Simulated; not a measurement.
## A computed series for PbTiO3: response to strain

Take PbTiO₃ in the cubic perovskite structure (space group Pm-3m, No. 221; a = 3.920 Å) as the base. Axes: x, y, z lie along the cube axes.

Strains are applied to the cell and any free atomic positions relax; under biaxial strain the out-of-plane vector relaxes too; under stress the whole cell relaxes.

All numbers come from DFT with PBEsol, PAW potentials and a 420 eV plane-wave cutoff, no SOC, earlier PAW set.

Candidates:
(a) uniaxial strain ε_xx = −2.48 %
(b) uniaxial strain ε_zz = −0.68 %
(c) uniaxial stress, 5 GPa tension along x
(d) biaxial strain −2.78 %, plane normal [110], relaxed out of plane

Notes on the quantities. energy relative to the base: free energy F.

Question: Order them by energy relative to the base, lowest first.

Answer: (b) uniaxial strain ε_zz = −0.68 % (+0.6 meV/atom), (c) uniaxial stress, 5 GPa tension along x (+4.4 meV/atom), (a) uniaxial strain ε_xx = −2.48 % (+8.1 meV/atom), (d) biaxial strain −2.78 %, plane normal [110], relaxed out of plane (+22 meV/atom)

Stability under load was not tested beyond the relaxation. All final runs are without spin polarisation. Many cubic perovskites are stable only at high temperature; tilts and polar distortions were not tested. This is not the structure that PbTiO3 has at room temperature and ambient pressure.
